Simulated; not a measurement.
**NbN: pressure series**

The reference is NbN in the rock salt structure (space group Fm-3m, No. 225; a = 4.4212 Å).

Cell and atoms are relaxed at each pressure.

Levels (PAW, earlier PAW set): PBE (420 eV, scalar-relativistic without spin-orbit coupling); r2SCAN (500 eV, no spin-orbit coupling).

The base cell above is that of PBE; each level relaxes its own structures.

```csv
case,"lattice parameter a, PBE","lattice parameter a, r2SCAN"
pressure −2 GPa,8.373 bohr,8.354 bohr
pressure −1 GPa,8.364 bohr,(withheld)
pressure 1.8 GPa,8.339 bohr,8.321 bohr
pressure 4.2 GPa,8.318 bohr,8.302 bohr
pressure 9 GPa,8.278 bohr,8.264 bohr
pressure 18 GPa,8.211 bohr,(withheld)
pressure 30 GPa,8.131 bohr,(withheld)
pressure 45 GPa,8.043 bohr,(withheld)
pressure 60 GPa,7.966 bohr,7.962 bohr
```

**Question.** What belongs in the blanks?

**Answer.** 
- pressure −1 GPa, lattice parameter a, r2SCAN: 8.345 bohr
- pressure 18 GPa, lattice parameter a, r2SCAN: 8.199 bohr
- pressure 30 GPa, lattice parameter a, r2SCAN: 8.122 bohr
- pressure 45 GPa, lattice parameter a, r2SCAN: 8.037 bohr

PBE lies above r2SCAN in every row, by 0.004 bohr to 0.019 bohr. They put the cases in the same order.

Load acts through the strain it causes; cell and atoms are relaxed under it. No phonon test of stability was made. Competing high-pressure phases were not computed. The final runs are not spin-polarised.
